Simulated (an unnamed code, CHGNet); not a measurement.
**Formation enthalpy of antifluorite Li2S: levels of theory against measurement**

Reference value: -1.52 eV/atom (measured, 298 K, no zero-point or thermal correction, our sources range from -1.544 to -1.520; as tabulated in Zhang et al. (2018), doi:10.1038/s41524-018-0065-z).

```json
[
 {"level (code)": "CHGNet-r²SCAN", "value (eV/atom)": "-1.497"},
 {"level (code)": "LDA (unnamed code)", "value (eV/atom)": "-1.428"},
 {"level (code)": "PBE (unnamed code)", "value (eV/atom)": "-1.358"},
 {"level (code)": "PBEsol (unnamed code)", "value (eV/atom)": "-1.358"},
 {"level (code)": "PBE-D3(BJ) (unnamed code)", "value (eV/atom)": "(withheld)"},
 {"level (code)": "PBE-D4 (unnamed code)", "value (eV/atom)": "(withheld)"},
 {"level (code)": "rVV10 (unnamed code)", "value (eV/atom)": "-1.440"}
]
```

**Question.** Complete the blanks.

**Answer.** 
- PBE-D3(BJ) (unnamed code), value (eV/atom): -1.446
- PBE-D4 (unnamed code), value (eV/atom): -1.384

Differences against the reference: CHGNet-r²SCAN +0.023 eV/atom, LDA +0.092 eV/atom, PBE +0.162 eV/atom, PBEsol +0.162 eV/atom, PBE-D3(BJ) +0.074 eV/atom, PBE-D4 +0.136 eV/atom, rVV10 +0.080 eV/atom.

Closest of the ranked levels: CHGNet-r²SCAN (+0.023 eV/atom). Once the reference is moved by up to 0.030 eV/atom (a margin picked here for doubts on the reference and the settings, and for temperature and zero-point motion) and values within 0.010 eV/atom count as equal, the farthest can be PBEsol (+0.162 eV/atom) or PBE (+0.162 eV/atom). Within 0.2 eV/atom: CHGNet-r²SCAN, LDA, PBE, PBEsol, PBE-D3(BJ), PBE-D4, rVV10.

The measured value isn't corrected to a static lattice, so vibrations enter the comparison.  Each level is taken at its own relaxed cell. The unnamed code's density-functional and Hartree–Fock values are scalar-relativistic unless marked +SOC, with PAW data made under PBE.

Machine-learned potentials (CHGNet-r²SCAN) are trained on DFT data: a solid inside that data is no test of them.

Differences are worked out from the printed values.
